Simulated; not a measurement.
Consider Hf in the hcp (Mg type) structure (space group P6_3/mmc, No. 194; a = 3.2040 Å, c = 5.0726 Å; relaxed with 0.1 eV smearing). Axes: x lies along a and z along c of the hexagonal cell.

Level of theory: PBE (plane waves to 420 eV, PAW, spin-orbit coupling left out).

For the base:

The pressure comes out as 0.0 GPa.

Modification: the cell is compressed by 3.00 % along x with no lateral relaxation; the atoms relax in the strained cell.

Problem. Predict the new pressure.

Solution. The pressure (mean of the normal stresses, compression positive) goes from zero to 3.4 GPa.

No phonon test of stability was made. All final runs are without spin polarisation.

The program is an electronic-structure code.
